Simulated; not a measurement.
Consider a 16-atom supercell of ZnS in the zinc blende structure (space group F-43m, No. 216) at its relaxed geometry.

```xyz
16
Lattice="0.0000 5.4434 5.4434 5.4434 0.0000 5.4434 5.4434 5.4434 0.0000" Properties=species:S:1:pos:R:3 pbc="T T T"
S      4.0826     4.0826     4.0826
S      6.8043     6.8043     4.0826
S      6.8043     4.0826     6.8043
S      9.5260     6.8043     6.8043
S      4.0826     6.8043     6.8043
S      6.8043     9.5260     6.8043
S      6.8043     6.8043     9.5260
S      9.5260     9.5260     9.5260
Zn     0.0000     0.0000     0.0000
Zn     2.7217     2.7217     0.0000
Zn     2.7217     0.0000     2.7217
Zn     5.4434     2.7217     2.7217
Zn     0.0000     2.7217     2.7217
Zn     2.7217     5.4434     2.7217
Zn     2.7217     2.7217     5.4434
Zn     5.4434     5.4434     5.4434
```

Computed with PBE, no spin-orbit coupling.

Before the change:

| Item | Value |
|---|---|
| Mean distance from the defect site to its nearest host atoms | 2.36 Å |
| Pressure | 0.0 GPa |

Now apply this change: one S atom is removed, atoms relaxed at fixed cell, starting from a slightly rattled geometry.

Q: How does this affect the mean distance from the defect site to its nearest host atoms?

A: The mean distance from the defect site to its nearest host atoms falls by 0.07 Å (2.36 Å → 2.29 Å).

Q: How does this affect the largest displacement of a host atom from its site in the perfect cell?

A: The largest displacement of a host atom from its site in the perfect cell is 0.92 Å.

Q: What happens to the pressure?

A: The pressure goes from zero to -1.0 GPa.

In so small a cell the defect repeats every few ångströms: this is an ordered compound, not a dilute defect. Starting moments died away, wholly or in part, for S vacancy; another magnetic solution may exist. The defect cell is spin-polarised and ends with 0.0 μB.
